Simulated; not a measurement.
# Formation enthalpy of antifluorite K2S: levels of theory against measurement

Reference value: -1.31 eV/atom (measured, 298 K, not corrected to a static lattice; as tabulated in Zhang et al. (2018), doi:10.1038/s41524-018-0065-z).

```tsv
level (code)	value (eV/atom)	difference (eV/atom)
LDA	-1.150	+0.160
PBE	-1.077	+0.233
PBEsol	-1.080	+0.230
```

Of the ranked levels LDA (+0.160 eV/atom) comes nearest. Once the reference is moved by up to 0.030 eV/atom (a margin picked here for doubts on the reference and the settings, and for temperature and zero-point motion) and values within 0.010 eV/atom count as equal, the farthest can be PBE (+0.233 eV/atom) or PBEsol (+0.230 eV/atom). Within 0.3 eV/atom: LDA, PBE, PBEsol.

The measured value isn't corrected to a static lattice, so vibrations enter the comparison.  Each level is taken at its own relaxed cell. The program's density-functional and Hartree–Fock values are scalar-relativistic unless marked +SOC, with PAW data made under PBE.

Differences are worked out from the printed values.

The program is a code for electronic structure.
